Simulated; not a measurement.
## Worked sum: surface energy of the InSe(0001) slab, the mean of its two faces

We look at the surface energy of the InSe(0001) slab, the mean of its two faces. Reaction: 4 InSe (P6₃/mmc) → cell A.

A: a slab of InSe (P6₃/mmc) cut along (0001), 8 atoms, hexagonal cell of 4.03 Å (14.1 Å²), symmetry P-3m1, 13.8 Å thick under 16 Å of vacuum, in-plane vectors held at the crystal's; planes from bottom to top: (Se | In | In | Se) × 2, in two layers with no bond between them; all atoms within 0.5 Å of the crystal's sites, so no reconstruction; the host is a cell from a database of computed structures that this text hasn't matched to a measured one; spin state with PBE: run without spin.

The program with PAW potentials; structures come from PBE+D3(BJ) relaxations, nuclei static, no net charge. The program runs with its default PAW set. Other levels take these structures. The lattices are those relaxed with PBE+D3(BJ), so at other levels the solids can be strained, which adds to the spread. Spin-orbit coupling is left out.

Total energies of the cells in eV, at zero smearing width. They compare only within one column; the weights balance every element.

```json
[
 {"cell": "A: InSe(0001) slab", "atoms": "8", "weight": "+1", "PBE+D3(BJ)": "-44273.88475", "LDA": "-43365.25041"},
 {"cell": "InSe (P6₃/mmc)", "atoms": "8", "weight": "−1", "PBE+D3(BJ)": "-44274.15190", "LDA": "-43365.40317"}
]
```

PBE+D3(BJ): (-44273.88475) − (-44274.15190) = 0.2672 eV; dividing by 2 × 14.077 Å² and converting at 16.022 J/m² per eV/Å² gives 0.15 J/m².

LDA: (-43365.25041) − (-43365.40317) = 0.1528 eV; dividing by 2 × 14.077 Å² and converting at 16.022 J/m² per eV/Å² gives 0.09 J/m².
